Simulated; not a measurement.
We consider cubic perovskite RbZnF₃, described by HSE06 (PAW).

Input file:

Input:
```yaml
crystal:
  lattice:
    - [4.0668610003, 0.0, 0.0]
    - [0.0, 4.0668610003, 0.0]
    - [0.0, 0.0, 4.0668610003]
  atoms:
    - { symbol: Rb, position: [0.0, 0.0, 0.0] }
    - { symbol: Zn, position: [0.5, 0.5, 0.5] }
    - { symbol: F, position: [0.5, 0.0, 0.5] }
    - { symbol: F, position: [0.0, 0.5, 0.5] }
    - { symbol: F, position: [0.5, 0.5, 0.0] }
basis:
  ecutwfc: 460
  ecutrho_ratio: 4
  xc_grid: 2
kpoints:
  mp_grid: { grid: [6, 6, 6] }
hamiltonian:
  xc: hse06
  dispersion: none
  pseudopotentials: { kind: paw }
scf:
  occupations: { method: fermi_dirac, width: 0.01 }
  convergence: { dr2_threshold: 0.0000000005 }
output:
  forces: true
  stress: true
  eigenvalues: true
```

Output (set-up and result lines):

```
WARN output.stress: scf.exx.energy_threshold = 1e-6 eV is looser than the 5e-8 eV advised for a stress under a hybrid functional (1e-8 eV for each atom of the …
Crystal: 5 atoms, lattice volume = 67.263 Å³
Basis set: ecut = 460 eV, 1503 PW (Γ), exchange–correlation on 60×60×60 points (8 copies of the dense FFT grid, shifted against one another)
Bands: 26, of which v1, the nominal top of the filled ones, is band 21 counted from 1 (20 counted from 0)
Symmetry: 48 space group operations
Space group: Pm-3m (ITA 221), of the structure as read, at distance tolerance 4.1e-5 Å
k-points: 20 of 216
SCF iter   1: F=—  HF=-9015.639523 eV  |F-HF|=—  |Δ(HF+E_count)|=         —  Δρ=1.79e-3  dr2=1.18e-3
SCF iter   2: F=-9015.639303 eV  HF=-9015.639380 eV  |F-HF|=7.78e-5  |Δ(HF+E_count)|=   1.42e-4  Δρ=6.17e-4  dr2=9.81e-5
Crystal: 5 atoms, lattice volume = 67.263 Å³
Initial density: handed on by an earlier stage of this run
  ...
Crystal: 5 atoms, lattice volume = 67.263 Å³
SCF iter   5: F=—  HF=-9017.861427 eV  |F-HF|=—  |Δ(HF+E_count)|=   3.93e-8  Δρ=4.37e-6  dr2=5.49e-9
SCF iter   6: F=-9017.861427 eV  HF=-9017.861427 eV  |F-HF|=1.82e-12  |Δ(HF+E_count)|=   1.63e-9  Δρ=8.01e-7  dr2=1.86e-10
SCF 3 converged in 6 iterations: F = -9017.861427 eV  dr2 = 1.86e-10
Free energy (F): -9017.861427 eV
Internal energy: -9017.861427 eV  (E = F + TS)
E sigma→0 (E₀):  -9017.861427 eV
Fermi energy:    6.412523 eV
--- Forces (eV/Å), atoms counted from 1 ---
  atom   1  Rb    -0.00000000     0.00000000    -0.00000000
  atom   2  Zn     0.00000000    -0.00000000    -0.00000000
  atom   3  F     -0.00000000    -0.00000000     0.00000000
  atom   4  F      0.00000000     0.00000000     0.00000000
  atom   5  F      0.00000000    -0.00000000     0.00000000
--- Stress (GPa, compression-positive) ---
        4.521082       0.000000       0.000000
        0.000000       4.521082       0.000000
       -0.000000       0.000000       4.521082
  P = ⅓ Tr σ = 4.5211 GPa (45.211 kbar)
```

The cell is one volume of an energy–volume scan, off the minimum.

The PAW data were made under PBE.
